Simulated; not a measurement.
# LaI3: pressure series

Take LaI3 (space group Cmcm, No. 63; a = 4.398 Å, b = 13.843 Å, c = 9.988 Å; a cell from a computed database, its experimental status unchecked; layered, stacked along the Cartesian x axis) as the base.

Cell and atoms are relaxed at each pressure.

Calculations: plane-wave PAW DFT at the PBE-D3(BJ) level (unnamed code 420 eV), no SOC.

Computed cases, in order: 0 GPa (base); pressure 0.9 GPa; pressure 2.1 GPa; pressure 4.5 GPa; pressure 9 GPa; pressure 15 GPa; pressure 22.5 GPa.

Problem. Between which two neighbouring cases does the band gap open or close?

Solution. Between pressure 15 GPa (0.47 eV) and pressure 22.5 GPa (zero). The whole series: 0 GPa (base): 1.75 eV; pressure 0.9 GPa: 1.61 eV; pressure 2.1 GPa: 1.46 eV; pressure 4.5 GPa: 1.22 eV; pressure 9 GPa: 0.86 eV; pressure 15 GPa: 0.47 eV; pressure 22.5 GPa: zero.

Spin-orbit coupling, missing from the scalar runs, can matter with I. Load acts through the strain it causes; cell and atoms are relaxed under it. Stability against distortions was not tested. Competing high-pressure phases were not computed. All final runs are without spin polarisation. The zero or small gap of LaI3 under pressure 22.5 GPa can change with the level of theory.
